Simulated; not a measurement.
## Effect of pressure 15 GPa on PbTiO3

Base system: PbTiO₃ (space group P4mm, No. 99; a = 3.8391 Å, c = 4.7815 Å).

One thing is altered: a hydrostatic pressure of 15 GPa.

Level of theory: PBE, PAW, 420 eV (scalar-relativistic without spin-orbit coupling). Γ-centred 9×9×7 mesh, Fermi–Dirac width 0.05 eV.

```csv
quantity,base,changed,shift
density,7.14 g/cm³,8.63 g/cm³,+1.49 g/cm³
lattice parameter a,3.839 Å,3.860 Å,+0.021 Å
c/a ratio,1.245,1.014,-0.2319
shortest interatomic distance,1.740 Å,1.831 Å,+0.091 Å
enthalpy H = E + PV relative to the base's energy,–,+1.17 eV/atom,–
band gap,1.97 eV,1.59 eV,-0.38 eV
gap character,"indirect, X → Z","indirect, X → Z",–
smallest direct gap,2.89 eV,1.67 eV,-1.215 eV
width of the top valence band,1.37 eV,1.42 eV,+0.05 eV
```

Final structure:

```xyz
5
Lattice="3.8603 0.0000 0.0000 0.0000 3.8603 0.0000 0.0000 0.0000 3.9128" Properties=species:S:1:pos:R:3 pbc="T T T"
Ti     1.9302     1.9302     1.7317
Pb     0.0000     0.0000    -0.1756
O      1.9302     1.9302     3.5629
O      1.9302     0.0000     1.5607
O      0.0000     1.9302     1.5607
```

Cost of the whole job for the changed cell (relaxation, final SCF and bands): very roughly 110 core-seconds.

From pressure 15 GPa on, the axis ratios lie over 15 % from the base's, so the cell there is far from its starting form. Spin-orbit coupling, missing from the scalar runs, can matter with Pb. Load acts through the strain it causes; cell and atoms are relaxed under it. No phonon test of stability was made. No other phases were tried under pressure. The final runs are not spin-polarised.
